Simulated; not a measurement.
Rock-salt ZnO (high-pressure phase) was calculated with RPBE (PAW).

Numerical settings: plane-wave cutoff 520 eV, 14×14×14 k mesh, Fermi–Dirac smearing 0.01 eV, scalar-relativistic PAW data made under PBE.

Energies at three volumes about the minimum:

| V (Å³/atom) | E − E_lowest (meV/atom) |
|---|---|
| 10.268 | 2.00 |
| 10.477 | 0.00 |
| 10.687 | 1.91 |

Fit a parabola by hand: where is the minimum, what lattice constant follows, and what is the bulk modulus?

Slopes: (0.00 − 2.00)/(10.477 − 10.268) = -9.569 and (1.91 − 0.00)/(10.687 − 10.477) = 9.095 meV/Å³. Curvature E″ = 2 × (9.095 − (-9.569))/(10.687 − 10.268) = 89.088 meV/Å⁶. From the middle of the first interval, the slope vanishes at V0 = 10.3725 − (-9.569)/89.088 = 10.480 Å³/atom. B = V0 E″ = 10.480 × 89.088 meV/Å³ × 0.1602 GPa per meV/Å³ = 150 GPa. With 8 atoms in the cube, a = (8 × 10.480)^(1/3) = 4.377 Å. The full Birch–Murnaghan fit to all volumes gives V0 = 10.476 Å³/atom and B0 = 150 GPa.

Note: the relaxation could not lower the start's symmetry, so the cell can be a saddle point above a distorted one.

The program is a first-principles code.
